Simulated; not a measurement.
# (MgS)3/(ZnSe)5 zinc blende (110) superlattice on MgS (MgS held in this type, which need not be the stable form)

A (110) superlattice of 3 layers of MgS and 5 of ZnSe (both in the zinc blende type), in-plane lattice that of MgS; the cell holds Mg3S3Zn5Se5 (MgS held in this type, which need not be the stable form).

Calculation: PBE (plane waves to 420 eV, PAW). Scalar-relativistic, without spin–orbit coupling; PBE gaps are too small against experiment. Its k-point mesh 6×4×2, Fermi–Dirac width 0.01 eV.

| Property | Result |
|---|---|
| period | 16.21 Å |
| in-plane lattice vector | 4.029 Å |
| strain of bulk ZnSe held on this lattice, in plane and along the normal | -0.60 %, then +0.45 % |
| PBE gap of the superlattice over the mesh and listed points off it | 1.54 eV |

```yaml
crystal:
  lattice:
    - [4.02922, 0.00000, 0.00000]
    - [0.00000, 5.69814, 0.00000]
    - [0.00000, 0.00000, 16.21262]
  atoms:
    - { symbol: Mg, position: [0.00000, 0.01774, 0.00065] }
    - { symbol: S, position: [0.50000, 0.26540, 0.99986] }
    - { symbol: Mg, position: [0.50000, 0.51916, 0.12407] }
    - { symbol: S, position: [0.00000, 0.76719, 0.12407] }
    - { symbol: Mg, position: [0.00000, 0.01774, 0.24749] }
    - { symbol: S, position: [0.50000, 0.26540, 0.24829] }
    - { symbol: Zn, position: [0.50000, 0.48895, 0.37156] }
    - { symbol: Se, position: [0.00000, 0.74106, 0.37415] }
    - { symbol: Zn, position: [0.00000, 0.98848, 0.49920] }
    - { symbol: Se, position: [0.50000, 0.24096, 0.49788] }
    - { symbol: Zn, position: [0.50000, 0.48847, 0.62407] }
    - { symbol: Se, position: [0.00000, 0.73998, 0.62407] }
    - { symbol: Zn, position: [0.00000, 0.98848, 0.74895] }
    - { symbol: Se, position: [0.50000, 0.24096, 0.75027] }
    - { symbol: Zn, position: [0.50000, 0.48895, 0.87659] }
    - { symbol: Se, position: [0.00000, 0.74106, 0.87400] }
```
